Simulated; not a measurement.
Seebeck coefficient (μV/K, mean over directions) of n-type CsBr (Pm-3m) against carrier density, PBEsol, rigid bands run with an electronic-structure code. Computed gap 4.45 eV; densities at which minority carriers matter at this gap, or further valleys turn the trend, are left out. Conductivity mass 0.30 mₑ (harmonic mean over directions), N_c = 4.1e18 cm⁻³ at 300 K.

| electron density | 300 K | 500 K |
|---|---|---|
| 1e16 cm⁻³ | -733 | -801 |
| 1e17 cm⁻³ | -535 | -603 |
| 1e18 cm⁻³ | -338 | -405 |
| 3e18 cm⁻³ | -247 | … |
| 1e19 cm⁻³ | … | -215 |
| 3e19 cm⁻³ | -88 | -138 |
| 1e20 cm⁻³ | -46 | -85 |

### Question
Fill in the missing entries.

### Answer

- 3e18 cm⁻³, 500 K: -313
- 1e19 cm⁻³, 300 K: -155

Rigid bands with a gap fixed in temperature, one relaxation time for all states, no polarons or phonon drag, and whether or not such doping can be reached. Spin-orbit coupling is left out.
